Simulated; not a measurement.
For Y2C (R-3m, No. 166), PBE-D4 (PAW) gives:

```
Item                   Value
------------------  --------
lattice constant a   3.581 Å
c axis length       18.206 Å
```

### Question
What does r²SCAN+rVV10 (plane waves, PAW) give for the same quantities?

### Answer

- lattice constant a: 3.609 Å (increases by 0.8 %)
- lattice parameter c: 18.304 Å (rises by 0.5 %)

Changes are worked out from the printed values.

Unless a cell is named, each level is at its own relaxed cell (PBE-D4 22.46, r²SCAN+rVV10 22.94 Å³/atom).

The program's density-functional and Hartree–Fock values are scalar-relativistic unless marked +SOC, with PAW data made under PBE.
